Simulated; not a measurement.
## Relaxation of the atoms of the (001) slab of Si2Ni (cut from a parent of space group no. 225; 12 atoms in the cell) at several settings

```xyz
12
Lattice="3.8087 0.0000 0.0000 -3.8087 3.8087 0.0000 0.0000 0.0000 19.4260" Properties=species:S:1:pos:R:3 pbc="T T T"
Ni     0.0225     0.0223     9.0636
Ni     1.9076     1.9543     6.3337
Ni    -0.0056    -0.0058    14.3158
Ni     1.9737     1.9261    11.7404
Si     1.8635    -0.0144     7.7010
Si    -0.0054     1.9180     7.6918
Si    -0.0590     1.8727     4.9943
Si     1.9449     0.0312     5.0442
Si     1.8936    -0.0579    13.0621
Si     0.0088     1.8670    13.0985
Si    -0.0038     1.9450    10.4034
Si     1.8851    -0.0323    10.4141
```

Base: LDA (PW92), PAW files made with PBE. Its settings: basis.ecutwfc = 420 eV; kpoints.mp_grid.grid = 10 7 1; hamiltonian.xc = lda; hamiltonian.pseudopotentials = {kind: paw} (the program's default PAW files); scf.occupations.method = fermi_dirac; scf.occupations.width = 0.1 eV.

Each line gives the change from the base single point and the result:

- atoms moved at random; relax: default → atoms; relax.f_tol: default → 0.1 eV/Å: pressure averaged over the cell with its vacuum -2.06 GPa; largest force (vector length) 0.068 eV/Å; relaxation steps 4; free energy against the base single point -30.3 meV/atom.
- atoms moved at random; relax: default → atoms; relax.f_tol: default → 0.005 eV/Å: pressure averaged over the cell with its vacuum -1.84 GPa; largest force (vector length) 0.004 eV/Å; relaxation steps 5; free energy against the base single point -30.6 meV/atom.
- atoms moved at random; relax: default → atoms; relax.f_tol: default → 0.03 eV/Å: pressure averaged over the cell with its vacuum -1.85 GPa; largest force (vector length) 0.017 eV/Å; relaxation steps 4; free energy against the base single point -30.6 meV/atom.

The starting cell comes from a database of computed structures (which also holds hypothetical and non-ambient phases and stackings), without a prior relaxation at this level. The slab is cut from that crystal, and its faces are unrelaxed in the base single point only; the other runs relax all atoms in the fixed cell. Its atoms were displaced at random. Spin polarisation is off. The two faces of this cut differ, and no dipole correction was used. In the base run, forces exceed 1 eV/Å.

Keys are those of the program.
